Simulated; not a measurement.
Consider this model of amorphous Al30O49 on hcp Ru (0001). Atoms 1 to 48 are the crystal's; the lateral cell is the crystal's, and c was relaxed. No test for moments was run.

```
CELL_PARAMETERS angstrom
      8.16420     0.00000     0.00000
      0.00000     9.42721     0.00000
      0.00000     0.00000    19.98794
ATOMIC_POSITIONS crystal
  Ru 0.19075 0.11444 0.01551
  Ru 0.02826 0.36255 0.01719
  Ru 0.18456 0.60458 0.01799
  Ru 0.02251 0.85414 0.02042
  Ru 0.52788 0.11527 0.01275
  Ru 0.36038 0.35661 0.01893
  Ru 0.51941 0.60561 0.01680
  Ru 0.35558 0.86793 0.01388
  Ru 0.85639 0.10599 0.01494
  Ru 0.69618 0.36206 0.01537
  Ru 0.85726 0.60999 0.02017
  Ru 0.68456 0.84895 0.01658
  Ru 0.02320 0.18940 0.11802
  Ru 0.19458 0.44283 0.12012
  Ru 0.02596 0.69278 0.12168
  Ru 0.19104 0.94272 0.11955
  Ru 0.36018 0.18838 0.11838
  Ru 0.52795 0.44147 0.11894
  Ru 0.35765 0.69453 0.11847
  Ru 0.52416 0.94369 0.11833
  Ru 0.69153 0.19166 0.11712
  Ru 0.85851 0.44149 0.11920
  Ru 0.69047 0.69143 0.12108
  Ru 0.85613 0.94232 0.12011
  Ru 0.19261 0.10699 0.22777
  Ru 0.02730 0.35754 0.22428
  Ru 0.19500 0.61132 0.22874
  Ru 0.02519 0.86051 0.23091
  Ru 0.52789 0.10844 0.22836
  Ru 0.36320 0.35762 0.22656
  Ru 0.52648 0.60766 0.22759
  Ru 0.35730 0.86138 0.22781
  Ru 0.85681 0.10792 0.22858
  Ru 0.69298 0.35714 0.22864
  Ru 0.86176 0.60829 0.23024
  Ru 0.69159 0.86026 0.22872
  Ru 0.02444 0.19182 0.32725
  Ru 0.19268 0.44110 0.32691
  Ru 0.03712 0.69373 0.33466
  Ru 0.19073 0.94453 0.33601
  Ru 0.35587 0.19574 0.32997
  Ru 0.52704 0.44322 0.32945
  Ru 0.36687 0.69131 0.32971
  Ru 0.52066 0.93583 0.33142
  Ru 0.69212 0.18837 0.33442
  Ru 0.86329 0.43581 0.33151
  Ru 0.69524 0.68651 0.33045
  Ru 0.85659 0.93866 0.33536
  Al 0.08722 0.79834 0.63009
  Al 0.59932 0.04433 0.59188
  Al 0.17546 0.83274 0.87429
  Al 0.50250 0.22315 0.47285
  Al 0.28388 0.77307 0.47750
  Al 0.61182 0.54562 0.52356
  Al 0.36286 0.07671 0.86213
  Al 0.14945 0.30436 0.47663
  Al 0.66902 0.82829 0.47320
  Al 0.31339 0.03999 0.71110
  Al 0.34165 0.27244 0.61161
  Al 0.57321 0.54543 0.69536
  Al 0.03532 0.44404 0.59789
  Al 0.94656 0.59898 0.72546
  Al 0.68061 0.62109 0.86138
  Al 0.80371 0.25923 0.50666
  Al 0.41352 0.76224 0.76586
  Al 0.82945 0.90393 0.88456
  Al 0.45352 0.72948 0.59397
  Al 0.28150 0.35419 0.75462
  Al 0.93697 0.56194 0.45265
  Al 0.31491 0.53886 0.86995
  Al 0.59822 0.30791 0.84830
  Al 0.01465 0.97938 0.49061
  Al 0.97922 0.11785 0.62384
  Al 0.97074 0.46122 0.84370
  Al 0.85012 0.28380 0.72900
  Al 0.64545 0.03636 0.75199
  Al 0.02431 0.13999 0.86264
  Al 0.96599 0.92205 0.74657
  O  0.40994 0.38597 0.68054
  O  0.77589 0.46751 0.71591
  O  0.10411 0.67605 0.44783
  O  0.75086 0.65120 0.47591
  O  0.48432 0.83180 0.42466
  O  0.99371 0.94509 0.58014
  O  0.41088 0.40187 0.82306
  O  0.90819 0.77721 0.69626
  O  0.34646 0.91187 0.91035
  O  0.88062 0.08083 0.70539
  O  0.00101 0.80742 0.92114
  O  0.74847 0.43214 0.87872
  O  0.59692 0.87194 0.55720
  O  0.61708 0.58744 0.60867
  O  0.28679 0.16948 0.77768
  O  0.68692 0.78226 0.91329
  O  0.61160 0.37021 0.50381
  O  0.89049 0.63005 0.81738
  O  0.31825 0.23914 0.43350
  O  0.06054 0.60285 0.63807
  O  0.44696 0.94949 0.78483
  O  0.21746 0.37466 0.55589
  O  0.42813 0.63756 0.51027
  O  0.77713 0.92588 0.79869
  O  0.19443 0.93922 0.44567
  O  0.19908 0.16297 0.91105
  O  0.26264 0.69988 0.82424
  O  0.49030 0.57855 0.91662
  O  0.77354 0.15087 0.58051
  O  0.65911 0.22125 0.77160
  O  0.52683 0.03714 0.67482
  O  0.17454 0.89474 0.70430
  O  0.21069 0.14141 0.64588
  O  0.00674 0.17115 0.49674
  O  0.91153 0.43469 0.52433
  O  0.12597 0.48563 0.90774
  O  0.85739 0.08256 0.91130
  O  0.45089 0.15855 0.55479
  O  0.53180 0.16539 0.89870
  O  0.97026 0.30658 0.65075
  O  0.68906 0.16024 0.44132
  O  0.07868 0.96944 0.82319
  O  0.57101 0.63672 0.78274
  O  0.25807 0.80422 0.57052
  O  0.96168 0.27762 0.81003
  O  0.11372 0.47813 0.76227
  O  0.04653 0.40570 0.41429
  O  0.84401 0.91822 0.44498
  O  0.42321 0.70383 0.68227
```

Level of theory: PBE, scalar-relativistic without spin-orbit coupling (plane waves to 420 eV, PAW).

The film was packed at random, melted and quenched on the CHGNet potential while the crystal's atoms were held, annealed with the faces free, and all was then relaxed with DFT. O atoms were pushed apart under 1.9 Å during the dynamics, to hinder bonds among them. The hot cell started wider than the set density and was brought back towards it in steps. It is the lowest in DFT energy of 8 quenches. It is a model cell: composition and starting density were chosen by hand. No dispersion term was used.

Bonds are counted up to Ru-Ru 3.21 Å, Ru-Al 2.94 Å, Ru-O 2.33 Å, Al-Al 2.66 Å, Al-O 2.26 Å, O-O 1.58 Å. Two cations that share two anions don't count as bonded, nor two that share one unless they lie closer than Ru-Ru 3.12 Å, Ru-Al 2.86 Å, Al-Al 2.59 Å.

Question: Which bonds join crystal and film, and how many per nm² of interface (two interfaces a cell)?

Answer: Ru-O: 14 (9.1 per nm²), Ru-Al: 2 (1.3 per nm²).

Question: Give the coordination and bond lengths of the film's atoms.

Answer: 
The mean coordination of Al by anions is 4.47 (16 with 4, 14 with 5); 2 close contacts or bonds to cations besides and the mean coordination of O is 3.02 (2 with 2, 44 with 3, 3 with 4). The mean Al-O bond comes out as 1.836 Å (spread 0.081 Å, 134 counted), the bond angle at Al comes out as mean 107.2°, spread 21.8° and the bond angle at O is mean 116.0°, spread 15.8°.
